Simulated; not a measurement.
Take La2O3 (space group P-3m1, No. 164; a = 3.940 Å, c = 6.188 Å) as the base.

All numbers come from an electronic-structure code, PBE, PAW, cutoff 420 eV, without spin-orbit coupling or spin polarisation.

Before the change:

```
Item                                   Result
----------------------------  ---------------
Gap between the host's bands          3.83 eV
Gap character                 indirect, L → M
```

Modification: hole doping at 5.0×10^21 cm⁻³ (0.416 per cell), with a uniform compensating background at fixed cell, with the atoms relaxed and a 300 K Fermi–Dirac width.

**Question.** How does this affect the Fermi level from band edge?

**Answer.** The Fermi level relative to the doped band's edge (positive inside the band; to 0.05 eV) comes out as +0.10 eV.

**Question.** How does this affect the gap between the host's bands?

**Answer.** The gap between the host's bands grows by 0.244 eV, from 3.83 eV to 4.08 eV.

**Question.** How does this affect the gap character?

**Answer.** The gap character goes from indirect, L → M to indirect, H–A (21 % along) → M.

Carriers are added with a uniform compensating background; total energy and stress of such cells depend on the potential's zero and are not compared; many-body gap narrowing is missing at this level. Holes in flat oxygen 2p bands can spin-polarise, which was not tried here. No phonon test of stability was made.
